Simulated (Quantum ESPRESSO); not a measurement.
Quantum ESPRESSO run on GaP (R3m, 2 atoms in the cell): self-consistent single point.

Method: PBE, GBRV 1.5 ultrasoft (PBE) pseudopotentials (plane waves; Quantum ESPRESSO).

```
CELL_PARAMETERS angstrom
      1.93265    -1.11581     3.15600
      0.00000     2.23163     3.15600
     -1.93265    -1.11581     3.15600
ATOMIC_POSITIONS crystal
  Ga 0.00528 0.00528 0.00528
  P  0.25000 0.25000 0.25000
```

Reference input (self-consistent single point, DFT, PBE, plane waves, GBRV 1.5 ultrasoft (PBE) pseudopotentials): ecutwfc = 50 Ry; ecutrho = 250 Ry; occupations = smearing; smearing = fd; degauss = 0.00147 Ry; potentials = {Ga: ga_pbe_v1.4.uspp.F.UPF, P: p_pbe_v1.5.uspp.F.UPF}; K_POINTS = automatic 7 7 7 0 0 0; conv_thr = 1e-09 Ry. This run's input differs from it in these lines:

```diff
@@ -29,3 +29,3 @@
 K_POINTS automatic
-7 7 7  0 0 0
+12 12 12  0 0 0
```

The program printed (abridged):

```
     Self-consistent Calculation

     iteration #  1     ecut=    50.00 Ry     beta= 0.70

     total energy              =    -426.13356489 Ry
     estimated scf accuracy    <       7.19093057 Ry

     iteration #  2     ecut=    50.00 Ry     beta= 0.70

     total energy              =    -430.15116728 Ry
     estimated scf accuracy    <       7.28835374 Ry

     iteration #  3     ecut=    50.00 Ry     beta= 0.70

     total energy              =    -430.96138608 Ry
     estimated scf accuracy    <       0.49672893 Ry

   [... 6 blocks of this kind left out ...]

     iteration # 10     ecut=    50.00 Ry     beta= 0.70

     total energy              =    -430.92269592 Ry
     estimated scf accuracy    <       0.00000003 Ry

     iteration # 11     ecut=    50.00 Ry     beta= 0.70
     End of self-consistent calculation

     Number of k-points >= 100: set verbosity='high' to print the bands.

     the Fermi energy is     8.5324 ev

!    total energy              =    -430.92269593 Ry
     estimated scf accuracy    <          8.2E-11 Ry
     smearing contrib. (-TS)   =      -0.00000000 Ry
     internal energy E=F+TS    =    -430.92269593 Ry

     convergence has been achieved in  11 iterations

     Forces acting on atoms (cartesian axes, Ry/au):

     atom    1 type  1   force =     0.00000000    0.00000000   -0.02090572
     atom    2 type  2   force =    -0.00000000   -0.00000000    0.02090572

     Total force =     0.029565     Total SCF correction =     0.000002

          total   stress  (Ry/bohr**3)                   (kbar)     P=       17.21
   0.00005373   0.00000000  -0.00000000            7.90        0.00       -0.00
  -0.00000000   0.00005373   0.00000000           -0.00        7.90        0.00
   0.00000000   0.00000000   0.00024347            0.00        0.00       35.82

   JOB DONE.
```

The run converged in 11 iterations. Against the reference run the free energy goes down by 3.0 meV/atom, the pressure moves little (1.70 to 1.72 GPa), the largest force stays at 0.538 eV/Å and the gap on the mesh hardly changes (1.509 to 1.513 eV).

The starting cell has typed, rounded lattice constants, without a prior relaxation at this level. Its lattice was rescaled by up to half a per cent. One atom was moved a little off its site on purpose.

Cost on one core of a shared machine: roughly 90 s.
